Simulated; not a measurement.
Step 2 of the relaxation of Mn on the Al site in wurtzite AlN, charge 0: positions (Å) and forces (eV/Å). Calculation: PBE, PAW (plane waves to 420 eV). 2×2×2 shifted k-points, spin-polarised from a moment of 4 μB. The relaxation began from the geometry relaxed at the charge before, with small random moves. Other starts of this defect can end lower.

```
96
Lattice="9.3908 0.0000 0.0000 0.0000 10.8435 0.0000 0.0000 0.0000 10.0363" Properties=species:S:1:pos:R:3:forces:R:3 pbc="T T T"
Mn     0.0064     1.7969     4.9951   -0.1014   -0.2302    0.3302
Al    -0.0116     3.6324     2.5010    0.2654    0.0964   -0.3029
Al     1.5785     0.8919     2.4905    0.1920    0.1277   -0.0217
Al     1.5730     4.5267     4.9849    0.0267    0.1145    0.1404
N      0.0099     1.8080     1.9219   -0.1583   -0.0172    0.1993
N     -0.0178     3.7220     4.3769    0.4869   -0.4461    0.1055
N      1.6791     0.8515     4.3984   -0.8283    0.1933   -0.0260
N      1.5789     4.5259     1.8894   -0.2549   -0.1707    0.1224
Al     0.0004     1.8078    10.0361   -0.0047   -0.0752   -0.0555
Al    -0.0041     3.6136     7.5091    0.0138    0.3488    0.1331
Al     1.5510     0.8927     7.5318    0.9564   -0.3248    0.0164
Al     1.5663     4.5180    10.0220    0.1441    0.0288   -0.0722
N      0.0025     1.7702     7.0145   -0.3297    0.3434   -1.2885
N      0.0021     3.6139     9.4376   -0.0670   -0.1372   -0.1767
N      1.5705     0.8936     9.4446   -0.1651    0.1543   -0.0602
N      1.5574     4.5073     6.9116    0.0654    0.0233   -0.0345
Al     0.0015     7.2349     4.9953   -0.0201   -0.1508    0.1005
Al     0.0003     9.0310     2.4899    0.0433   -0.0571    0.2199
Al     1.5732     6.3255     2.4911   -0.0163    0.0859    0.0008
Al     1.5708     9.9403     5.0292    0.1677   -0.4603   -0.3389
N      0.0009     7.2234     1.8946    0.0049    0.0200    0.0793
N     -0.0034     9.0415     4.4275    0.2549    0.0229   -0.3801
N      1.5750     6.3462     4.4025   -0.0298   -0.1468    0.0156
N      1.5684     9.9352     1.9012   -0.0882   -0.0106    0.0058
Al     0.0009     7.2214    10.0206   -0.0160    0.0216   -0.0452
Al    -0.0038     9.0209     7.5214    0.0218    0.1073   -0.1781
Al     1.5694     6.3221     7.5090   -0.0598   -0.0825   -0.0221
Al     1.5682     9.9351    10.0288    0.0211   -0.1609   -0.0750
N     -0.0011     7.2157     6.9166    0.0647    0.1102   -0.0171
N      0.0001     9.0345     9.4292    0.0600   -0.0260    0.0552
N      1.5690     6.3232     9.4253   -0.0794   -0.0242   -0.0590
N      1.5733     9.9361     6.9116   -0.2222   -0.0162    0.4466
Al     3.1318     1.7911     5.0186    0.5505    0.4754   -0.1605
Al     3.1304     3.6139     2.4894    0.0903    0.0339    0.0614
Al     4.6947     0.9082     2.5055   -0.0045   -0.0677   -0.0438
Al     4.6936     4.5138     4.9966    0.0980    0.0370    0.0354
N      3.1381     1.8136     1.8904   -0.1090   -0.1158    0.0818
N      3.1370     3.6097     4.4068   -0.1529   -0.0847   -0.0565
N      4.7006     0.9068     4.4153   -0.1096   -0.0788   -0.0739
N      4.6943     4.5198     1.8900    0.0541   -0.0514    0.0775
Al     3.1315     1.8073    10.0240    0.1461    0.0001   -0.0764
Al     3.1333     3.6089     7.5063   -0.0850    0.0529   -0.0298
Al     4.6933     0.8970     7.5127    0.0237    0.0378   -0.0428
Al     4.6937     4.5130    10.0151    0.0400    0.0581    0.0095
N      3.1336     1.8076     6.9048   -0.2425   -0.1820    0.4824
N      3.1321     3.6096     9.4192   -0.0836   -0.0153    0.0117
N      4.6982     0.8992     9.4230   -0.0889    0.0500    0.0322
N      4.6905     4.5201     6.9136    0.0641   -0.0897   -0.0071
Al     3.1388     7.2270     4.9982    0.0155   -0.0018    0.0539
Al     3.1301     9.0369     2.4998    0.1398   -0.0958    0.0092
Al     4.6965     6.3277     2.4877   -0.0244   -0.0551    0.0047
Al     4.7019     9.9389     4.9982   -0.0093   -0.0108    0.0387
N      3.1347     7.2303     1.8905   -0.0444    0.0551    0.0454
N      3.1465     9.0212     4.4101   -0.2000    0.1740    0.0284
N      4.6947     6.3173     4.4022    0.0285   -0.0137   -0.0101
N      4.6985     9.9427     1.8977   -0.0774    0.0590    0.0547
Al     3.1301     7.2258    10.0167    0.0933   -0.0054    0.0196
Al     3.1351     9.0315     7.5101    0.0301   -0.0322    0.0010
Al     4.6955     6.3221     7.5097   -0.0142    0.0167   -0.0010
Al     4.6957     9.9383    10.0205    0.0293   -0.0354    0.0176
N      3.1312     7.2228     6.9154    0.0017    0.0454    0.0065
N      3.1333     9.0320     9.4255   -0.0706    0.0585   -0.0160
N      4.6946     6.3191     9.4199    0.0136    0.0191    0.0370
N      4.6983     9.9361     6.9166   -0.0260    0.0119   -0.0084
Al     6.2439     1.8070     5.0067   -0.0604    0.1826    0.1475
Al     6.2616     3.6188     2.4942   -0.0891    0.0331    0.0780
Al     7.8151     0.8989     2.4870   -0.0566   -0.0519    0.0554
Al     7.8344     4.5221     5.0090   -0.4822    0.3570   -0.1138
N      6.2537     1.8146     1.8977    0.1227   -0.0610    0.0507
N      6.2699     3.6149     4.4162   -0.0954   -0.0024   -0.1372
N      7.7313     0.8521     4.4157    0.5779    0.3254   -0.1366
N      7.8208     4.5219     1.8875   -0.0212   -0.0768    0.0526
Al     6.2552     1.8064    10.0260   -0.0580    0.0456   -0.0518
Al     6.2586     3.6207     7.5090   -0.0691   -0.1076   -0.0374
Al     7.8053     0.9007     7.5289   -0.2479   -0.5400    0.0628
Al     7.8212     4.5171    10.0213   -0.0141    0.0644   -0.0823
N      6.2647     1.8041     6.9216   -0.1156    0.1291    0.0580
N      6.2642     3.6110     9.4211   -0.0426   -0.0038    0.0138
N      7.8186     0.8970     9.4517    0.1561    0.1115   -0.1171
N      7.8206     4.5235     6.9090    0.1531   -0.3165    0.1932
Al     6.2546     7.2262     5.0005   -0.0093   -0.0571    0.0279
Al     6.2545     9.0306     2.4948    0.0350   -0.0503   -0.0116
Al     7.8239     6.3196     2.4953   -0.0405    0.1656    0.0167
Al     7.8294     9.9205     5.0013   -0.3300   -0.1288    0.3085
N      6.2571     7.2266     1.8895    0.1006   -0.0153    0.0443
N      6.2549     9.0200     4.4039    0.0576    0.0982    0.0132
N      7.8185     6.3404     4.4073    0.0460   -0.0974    0.0041
N      7.8287     9.9261     1.8982   -0.0443    0.1930    0.0975
Al     6.2635     7.2217    10.0143   -0.1133    0.0629    0.0115
Al     6.2618     9.0326     7.5121   -0.1425   -0.1572    0.0268
Al     7.8252     6.3156     7.5020   -0.0294    0.2056    0.1079
Al     7.8238     9.9311    10.0261   -0.0311   -0.0612   -0.0628
N      6.2588     7.2198     6.9165    0.0041    0.0745    0.0012
N      6.2598     9.0335     9.4258    0.0044   -0.0278    0.0303
N      7.8239     6.3232     9.4208    0.0947   -0.0729   -0.0296
N      7.8119     9.9229     6.9258    0.3155    0.2688   -0.0207
```

The cell's energy here lies 0.20 eV above the relaxed end, reached after 7 steps.
